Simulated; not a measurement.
## Hypothetical anti-perovskite Mn3SiN: magnetic orders

Start from Mn3SiN in the anti-perovskite structure (space group Pm-3m, No. 221; a = 3.719 Å; ferromagnetic; a hypothetical phase, not in the database extracts checked).

Each order is relaxed in cell and atoms; arrows give the starting signs on the magnetic atoms, with each Mn followed by its copy in the doubled cell. q names the doubling of the cell, not always the wave vector of the order: in the ↑↑↑↓↓↓ start, one Mn and its copy both point up, the next pair is antiparallel and the last pair points down.

All numbers come from Kohn–Sham DFT with the PBE functional, run with PAW and 420 eV plane waves, without spin-orbit coupling.

Notes on the quantities. space group: of the atoms, moments ignored; energy relative to the base: σ→0; to 0.01 eV only: unlike meshes or grids.

```csv
change,space group,largest site moment,shortest interatomic distance,magnetic state,energy relative to the base
base,Pm-3m (No. 221),0.63 μB,1.860 Å,ferromagnetic,0.00 eV/atom
"↑↓↑↓↑↓ start, q = (1/2, 1/2, 1/2), 10 atoms",R-3m (No. 166),1.12 μB,1.872 Å,antiferromagnetic (moments cancel),-0.01 eV/atom
"↑↓↑↓↑↓ start, q = (0, 1/2, 1/2), 10 atoms",Amm2 (No. 38),0.99 μB,1.866 Å,antiferromagnetic (moments cancel),0.00 eV/atom
"↑↑↑↓↓↓ start, q = (0, 0, 1/2), 10 atoms",Pmmm (No. 47),1.68 μB,1.853 Å,ferrimagnetic,0.00 eV/atom
non-magnetic,Pm-3m (No. 221),–,1.855 Å,–,+0.04 eV/atom
```

The magnetic state is the one reached from the starting moments; the real material's order can differ, and small cells can't hold many antiferromagnetic ones. Stability against distortions was not tested. Spin-polarised in the final run: ↑↓↑↓↑↓ start, q = (1/2, 1/2, 1/2), 10 atoms, base, ↑↓↑↓↑↓ start, q = (0, 1/2, 1/2), 10 atoms and ↑↑↑↓↓↓ start, q = (0, 0, 1/2), 10 atoms; the other runs are not. Mn3SiN is magnetic at this level: the non-magnetic run lies 0.04 eV/atom above the ferromagnetic one.
